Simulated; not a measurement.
**PBE against r2SCAN: Al2Cu, tensor shear ε_xy = −2.75 %**

Base system: Al2Cu (space group I4/mcm, No. 140; a = 6.0596 Å, c = 4.8745 Å). Axes: x, y, z lie along a, b, c of the conventional cell.

(Cell as relaxed with PBE.)

Levels (PAW): PBE (420 eV, spin-orbit coupling left out); r2SCAN (500 eV, scalar-relativistic without spin-orbit coupling).

Each level relaxes its own structure.

```csv
base,PBE,r2SCAN
volume per atom,14.92 Å³,14.40 Å³
lattice parameter a,6.060 Å,6.006 Å
band gap,zero,zero
```

Modification: tensor shear ε_xy = −2.75 % (engineering shear γ = -0.0550); the atoms relax in the strained cell.

| quantity | PBE | r2SCAN |
|---|---|---|
| energy relative to the base (free energy F) | +5.9 meV/atom | … |
| largest internal atomic displacement | 0.029 Å | … |
| shortest interatomic distance | 2.437 Å | … |
| pressure (mean of the normal stresses, compression positive) | 0.2 GPa | … |
| band gap | zero | … |

Question: Given the PBE results, estimate those of r2SCAN.

Answer: 
- energy relative to the base (free energy F), r2SCAN: +6.2 meV/atom
- largest internal atomic displacement, r2SCAN: 0.030 Å
- shortest interatomic distance, r2SCAN: 2.395 Å
- pressure (mean of the normal stresses, compression positive), r2SCAN: 0.3 GPa
- band gap, r2SCAN: zero

PBE's energy relative to the base lies 0.3 meV/atom below r2SCAN's; PBE's shortest interatomic distance lies 0.042 Å above r2SCAN's (1.8 %); the two agree on the band gap. Neither level is exact; r2SCAN is the comparison here, not a measurement.

Without a gap, meshes like the base's 12×12×12 leave anisotropic stresses uncertain by several tenths of a GPa, and small strain energies with them. Whether these cells are dynamically stable was not tested. All final runs are without spin polarisation.
